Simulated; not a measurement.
Given:

A slab with vacuum along the third vector:

```
CELL_PARAMETERS angstrom
      5.24310     0.00000     0.00000
      0.00000     5.57456     0.00000
      0.00000     0.00000    27.50000
ATOMIC_POSITIONS crystal
  Ga 0.52174 0.13243 0.30295
  Ga 0.02174 0.86757 0.30295
  N  0.37024 0.83109 0.29471
  N  0.87024 0.16891 0.29471
  Ga 0.49641 0.66407 0.35171
  Ga 0.99641 0.33593 0.35171
  N  0.37248 0.33393 0.35317
  N  0.87248 0.66607 0.35317
  Ga 0.49762 0.16565 0.41273
  Ga 0.99762 0.83435 0.41273
  N  0.37465 0.83163 0.41203
  N  0.87465 0.16837 0.41203
  Ga 0.49702 0.66662 0.47050
  Ga 0.99702 0.33338 0.47050
  N  0.37384 0.33321 0.47078
  N  0.87384 0.66679 0.47078
  Ga 0.49702 0.16662 0.52950
  Ga 0.99702 0.83338 0.52950
  N  0.37384 0.83321 0.52922
  N  0.87384 0.16679 0.52922
  Ga 0.49762 0.66565 0.58727
  Ga 0.99762 0.33435 0.58727
  N  0.37465 0.33163 0.58797
  N  0.87465 0.66837 0.58797
  Ga 0.49641 0.16407 0.64829
  Ga 0.99641 0.83593 0.64829
  N  0.37248 0.83393 0.64683
  N  0.87248 0.16607 0.64683
  Ga 0.52174 0.63243 0.69705
  Ga 0.02174 0.36757 0.69705
  N  0.37024 0.33109 0.70529
  N  0.87024 0.66891 0.70529
```

Set-up: 32 atoms, Ga16N16, 11.3 Å thick at the start; mesh 5x5x1; 0.025 eV smearing; dipole correction on; single point; on the structure that PBE left under its start's symmetry; no spin, no spin-orbit, no U.

Question: Estimate the ionisation potential (bulk valence edge below the top vacuum level) that r2SCAN, at the PBE geometry returns for this input.

Answer: 6.10 eV

Question: What electron affinity (the ionisation potential less the bulk band gap) does r2SCAN, at the PBE geometry give?

Answer: 3.99 eV

Question: Estimate the surface energy (mean of both faces) that r2SCAN, at the PBE geometry returns for this input.

Answer: 1.89 J/m^2
